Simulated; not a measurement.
Start of a relaxation of theta TaN (0 0 1) on silicon (1 1 1) (film strained to the substrate, started from cuts of the bulks and a machine-learned relaxation), prepared with a machine-learned potential:

```
CELL_PARAMETERS angstrom
      7.73575     0.00000     0.00797
      3.86787     6.69935     0.00605
     -1.90444     1.12554    25.39792
ATOMIC_POSITIONS crystal
  Si 0.23499 0.15659 0.01444
  Si 0.68758 0.02690 0.01290
  Si 0.32050 0.67714 0.01837
  Si 0.77310 0.55985 0.02063
  Si 0.28357 0.09935 0.10493
  Si 0.77683 0.07468 0.10007
  Si 0.29607 0.59755 0.10518
  Si 0.79204 0.58140 0.11009
  Si 0.96934 0.74737 0.13581
  Si 0.46547 0.75733 0.13839
  Si 0.96291 0.24307 0.13593
  Si 0.46470 0.25377 0.13511
  Si 0.99606 0.73505 0.22965
  Si 0.49517 0.73649 0.23113
  Si 0.99476 0.23302 0.22962
  Si 0.49555 0.23563 0.22927
  Si 0.67200 0.39635 0.26096
  Si 0.17196 0.39606 0.26025
  Si 0.67292 0.89761 0.26100
  Si 0.17157 0.89627 0.26146
  Si 0.70276 0.38044 0.35448
  Si 0.20261 0.37997 0.35369
  Si 0.70284 0.88126 0.35444
  Si 0.20144 0.88014 0.35480
  Si 0.37848 0.04204 0.38481
  Si 0.87823 0.04295 0.38620
  Si 0.37945 0.53962 0.38531
  Si 0.88078 0.54235 0.38510
  Si 0.40615 0.02310 0.47811
  Si 0.90654 0.02964 0.48017
  Si 0.41309 0.51501 0.47877
  Si 0.91451 0.52870 0.47837
  Si 0.09815 0.69759 0.51159
  Si 0.58895 0.67890 0.50495
  Si 0.08308 0.19610 0.50990
  Si 0.58259 0.17091 0.51446
  Si 0.18342 0.75032 0.59769
  Si 0.63327 0.63122 0.59438
  Si 0.09957 0.22700 0.60014
  Si 0.55420 0.09526 0.60186
  N  0.15384 0.99798 0.63088
  N  0.71820 0.13651 0.64052
  N  0.04953 0.70294 0.64042
  N  0.60837 0.84558 0.62900
  N  0.88489 0.42060 0.62878
  N  0.45907 0.58639 0.62882
  N  0.31095 0.25188 0.62807
  Ta 0.37982 0.02890 0.69137
  Ta 0.93981 0.17531 0.69089
  Ta 0.23914 0.75087 0.69514
  Ta 0.81427 0.88076 0.69198
  Ta 0.09726 0.45667 0.69015
  Ta 0.66834 0.60248 0.69379
  Ta 0.51507 0.32579 0.69198
  N  0.20356 0.98154 0.74985
  N  0.77627 0.11783 0.74986
  N  0.06780 0.68560 0.75080
  N  0.63643 0.83232 0.74966
  N  0.92390 0.40141 0.74884
  N  0.49609 0.54498 0.75062
  N  0.35015 0.25917 0.74870
  Ta 0.41604 0.01368 0.80748
  Ta 0.98621 0.15704 0.80752
  Ta 0.27410 0.72982 0.80768
  Ta 0.84545 0.86977 0.80755
  Ta 0.13255 0.43836 0.80751
  Ta 0.70554 0.58371 0.80756
  Ta 0.55925 0.29575 0.80749
  N  0.24129 0.96192 0.86528
  N  0.81388 0.09836 0.86518
  N  0.10505 0.66640 0.86441
  N  0.67457 0.81240 0.86536
  N  0.96192 0.38189 0.86623
  N  0.53314 0.52594 0.86458
  N  0.38847 0.23946 0.86620
  Ta 0.45583 0.98927 0.92346
  Ta 0.01599 0.13611 0.92411
  Ta 0.31261 0.71279 0.92052
  Ta 0.88978 0.84140 0.92313
  Ta 0.17403 0.41717 0.92482
  Ta 0.74181 0.56417 0.92135
  Ta 0.59030 0.28727 0.92292
  N  0.26988 0.93781 0.98376
  N  0.82712 0.08009 0.97423
  N  0.15774 0.64622 0.97498
  N  0.72532 0.78592 0.98606
  N  0.00173 0.36034 0.98602
  N  0.57540 0.52658 0.98689
  N  0.42775 0.19201 0.98633
```

Level of theory: PBE (plane waves to 420 eV, PAW). No spin–orbit coupling; the runs are not spin-polarised. Its k-point mesh 4×4×1, Fermi–Dirac width 0.05 eV.

Held fixed: cell quantities a, b, gamma; free forces relaxed under 0.04 eV/Å.

Task: What does it relax into, and how much energy is released?

Result: The energy falls by 1.225 eV, and the end has space group P1.

```
CELL_PARAMETERS angstrom
      7.73557    -0.00002     0.05269
      3.86778     6.69934     0.03050
     -1.75756     1.13352    25.36650
ATOMIC_POSITIONS crystal
  Si 0.23414 0.17148 0.01184
  Si 0.69072 0.03955 0.01165
  Si 0.31528 0.70100 0.01894
  Si 0.76345 0.57293 0.01790
  Si 0.27928 0.06969 0.10366
  Si 0.77072 0.04776 0.10409
  Si 0.30359 0.55989 0.10456
  Si 0.78850 0.55656 0.10975
  Si 0.97590 0.71235 0.13566
  Si 0.46090 0.73207 0.13931
  Si 0.95338 0.21111 0.13337
  Si 0.45558 0.22404 0.13879
  Si 0.99557 0.69865 0.22945
  Si 0.49606 0.70247 0.23256
  Si 0.98971 0.19581 0.22809
  Si 0.49264 0.19874 0.23104
  Si 0.66826 0.35992 0.26080
  Si 0.16628 0.35901 0.25965
  Si 0.67297 0.86185 0.26261
  Si 0.16930 0.85977 0.26202
  Si 0.69928 0.34053 0.35389
  Si 0.19565 0.34423 0.35324
  Si 0.69940 0.84535 0.35572
  Si 0.19550 0.84247 0.35572
  Si 0.37082 0.00602 0.38475
  Si 0.87367 0.00624 0.38877
  Si 0.37650 0.50101 0.38551
  Si 0.87169 0.50508 0.38347
  Si 0.39334 0.99275 0.47809
  Si 0.90701 0.98338 0.48289
  Si 0.40068 0.48510 0.47936
  Si 0.90682 0.49116 0.47543
  Si 0.08420 0.64268 0.51350
  Si 0.58074 0.65005 0.50525
  Si 0.07294 0.16100 0.51212
  Si 0.57547 0.14296 0.51040
  Si 0.19116 0.76205 0.59204
  Si 0.63840 0.64067 0.59707
  Si 0.11151 0.24026 0.60238
  Si 0.56805 0.10835 0.60329
  N  0.17243 0.02007 0.63998
  N  0.73812 0.15467 0.63930
  N  0.05308 0.73087 0.64104
  N  0.61129 0.86616 0.63199
  N  0.89009 0.44399 0.63172
  N  0.46679 0.59756 0.63558
  N  0.32270 0.27198 0.62953
  Ta 0.38534 0.04842 0.69316
  Ta 0.94683 0.19641 0.69167
  Ta 0.24644 0.77069 0.69490
  Ta 0.82110 0.90457 0.69200
  Ta 0.10298 0.48419 0.69015
  Ta 0.67621 0.62370 0.69565
  Ta 0.52521 0.34176 0.69153
  N  0.20925 0.99899 0.75091
  N  0.78091 0.13788 0.75015
  N  0.07146 0.70744 0.75019
  N  0.64210 0.85215 0.75065
  N  0.92874 0.42215 0.75025
  N  0.50044 0.56462 0.75064
  N  0.35439 0.28142 0.74993
  Ta 0.41880 0.03403 0.80736
  Ta 0.98938 0.17678 0.80733
  Ta 0.27697 0.74748 0.80709
  Ta 0.84798 0.88964 0.80720
  Ta 0.13496 0.46004 0.80725
  Ta 0.70678 0.60360 0.80734
  Ta 0.56128 0.31793 0.80729
  N  0.24209 0.97974 0.86402
  N  0.81427 0.11842 0.86475
  N  0.10442 0.68767 0.86441
  N  0.67510 0.83262 0.86440
  N  0.96181 0.40266 0.86489
  N  0.53366 0.54478 0.86423
  N  0.38805 0.26128 0.86521
  Ta 0.45296 0.00770 0.92196
  Ta 0.01389 0.15662 0.92320
  Ta 0.31150 0.73176 0.91875
  Ta 0.88788 0.86567 0.92221
  Ta 0.17102 0.44377 0.92434
  Ta 0.74055 0.58554 0.91927
  Ta 0.59220 0.30184 0.92312
  N  0.26949 0.95777 0.97680
  N  0.83694 0.09759 0.97485
  N  0.14962 0.67378 0.97327
  N  0.71477 0.80812 0.98261
  N  0.99322 0.38407 0.98341
  N  0.56319 0.54407 0.98183
  N  0.42891 0.21051 0.98517
```
